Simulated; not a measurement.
## Effect of strain tensor (xx, yy, zz, yz, xz, xy) = (−0.14, +1.18, +1.03, −1.09, +0.08, +1.85) % on Mg2Ge

Base system: Mg$_{2}$Ge in the anti-fluorite structure (space group Fm-3m, No. 225; a = 6.3672 Å). Axes: x, y, z lie along the cube axes.

It is then changed as follows: the symmetric strain tensor [-0.0014 0.0185 0.0007; 0.0185 0.0118 -0.0109; 0.0007 -0.0109 0.0103]; the atoms relax in the strained cell.

The values are results of r2SCAN/PAW, without spin-orbit coupling, not measurements. k-mesh 9×9×9 (Γ-centred); smearing 0.05 eV (Fermi–Dirac).

- Volume per atom: 21.95 Å³ (base 21.51 Å³)
- Space group: P-1 (No. 2) (base Fm-3m (No. 225))
- Shortest interatomic distance: 2.729 Å (base 2.757 Å)
- Energy relative to the base (free energy F): +7.9 meV/atom
- Pressure (mean of the normal stresses, compression positive): -1.01 GPa (base -0.01 GPa)
- Band gap: 0.25 eV (base 0.44 eV)
- Gap character: indirect, Γ → T
- Smallest direct gap: 1.35 eV (base 1.67 eV)
- Valence-band top at Γ (three highest levels, from the VBM): 0.00, -0.13, -0.23 eV (base 0.00, 0.00, 0.00 eV)
- Valley order (the lowest conduction-band minima on the path, energy above the VBM, named in the base's zone): X along [001] 0.25 eV; X along [100] 0.25 eV; X along [010] 0.35 eV; L along [1-1-1] 1.13 eV; Γ 1.35 eV (base X along ⟨100⟩ 0.44 eV; L along ⟨111⟩ 1.56 eV; Γ 1.67 eV)
- Stress (xx, yy, zz, yz, xz, xy; compression positive): (-0.19, -1.48, -1.36, 0.98, -0.11, -1.68) GPa

Final structure:

```xyz
3
Lattice="0.0611 3.1865 3.1817 3.1815 0.0240 3.2188 3.2379 3.2799 -0.0323" Properties=species:S:1:pos:R:3 pbc="T T T"
Ge     0.0000     0.0000     0.0000
Mg     1.6238     1.6198     1.5851
Mg     4.8568     4.8707     4.7831
```

Stability against distortions was not tested. A zero or small gap of Mg2Ge under strain tensor (xx, yy, zz, yz, xz, xy) = (−0.14, +1.18, +1.03, −1.09, +0.08, +1.85) % can be the functional's error rather than a property of the material. k-point labels follow each cell's own Brillouin zone.
